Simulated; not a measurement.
The parent structure is ZrSe$_{2}$ in the CdI2 type structure (space group P-3m1, No. 164; a = 3.6598 Å, c = 5.8412 Å; layered, stacked along the Cartesian z axis; relaxed with 0.1 eV smearing).

The values are results of PBEsol-D3(BJ)/PAW, no spin-orbit coupling, not measurements.

Before the change:

- Pressure = 0.0 GPa

One thing is altered: every lattice vector is stretched by 3.00 %, atoms relaxed at fixed cell.

Task: How does this affect the energy relative to the base?

Result: The energy rises by 24 meV/atom.

Task: What does the calculation give for the largest internal atomic displacement after the change?

Result: The largest internal atomic displacement is 0.088 Å.

Task: How does this affect the pressure?

Result: The pressure (mean of the normal stresses, compression positive) goes from zero to -3.3 GPa.

The cells carry an imposed strain or load. No phonon test of stability was made. The final runs are not spin-polarised.
